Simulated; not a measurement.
A stack in vacuum: ZnO-ML (2×2) on PtSe2 (√3×√3), twisted by 30.0° (PtSe2 octahedral (1T); ZnO-ML a predicted or substrate-bound sheet, here free; layers strained to one cell).

Calculation: PBE+D3(BJ) (plane waves to 420 eV, PAW). No spin–orbit coupling; PBE gaps are too small against experiment. Its k-point mesh 6×6×1, Fermi–Dirac width 0.01 eV. A dipole correction is on.

Q: Predict its spacing, binding, gap and band alignment.

A: gap between facing atomic planes: 2.70 Å
step of the vacuum level across the stack (top less bottom): +0.24 eV
in-plane strain of ZnO-ML against the same sheet relaxed alone: -1.9 %
interaction energy of the frozen layers: -24.9 meV/Å²
interaction energy without the D3 term at this geometry: +1.1 meV/Å²
PBE gap over the mesh and listed points off it: 0.86 eV
valence and conduction edges under the vacuum level of the lower face: 5.05 and 4.19 eV
valence and conduction offsets, upper less lower, from the shift of the potential inside the sheets: +0.63 and +0.85 eV
pair of offsets from the separate layers' vacuum levels: +0.75 and +0.97 eV
alignment: type II (staggered)
